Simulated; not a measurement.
Here is the system:

End structure of the (101) surface of NbAs in its 1x1 cell (cut with top plane As, bottom plane As), outermost plane spacing 0.56 Å in the ideal cut:

```
CELL_PARAMETERS angstrom
      3.47376     0.00000     0.00000
      1.73688     6.12706     0.00000
      0.00000     0.00000    28.50000
ATOMIC_POSITIONS crystal
  As 0.36454 0.27093 0.27744
  Nb 0.53546 0.92909 0.32434
  Nb 0.81651 0.36697 0.34699
  As 0.15969 0.68062 0.36798
  As 0.42501 0.14996 0.39875
  Nb 0.62084 0.75832 0.43653
  Nb 0.88921 0.22158 0.46621
  As 0.23473 0.53054 0.48587
  As 0.50532 0.98937 0.51510
  Nb 0.69986 0.60029 0.55412
  Nb 0.97104 0.05790 0.58347
  As 0.31589 0.36822 0.60232
  As 0.58695 0.82610 0.63243
  Nb 0.78297 0.43407 0.66977
  Nb 0.04168 0.91663 0.69600
  As 0.39314 0.21372 0.71914
```

Set-up: 16 atoms, As8Nb8, 12.5 Å thick at the start; mesh 11x6x1; 0.1 eV smearing; dipole correction on; all atoms relaxed; held to the part of the start's symmetry that mesh and held atoms allow; no spin, no spin-orbit, no U.

What is the computed work function of the top face (PBE run with an electronic-structure code)?

4.38 eV

Estimate the surface energy (mean of two unlike faces) that PBE returns for this input.

2.07 J/m^2
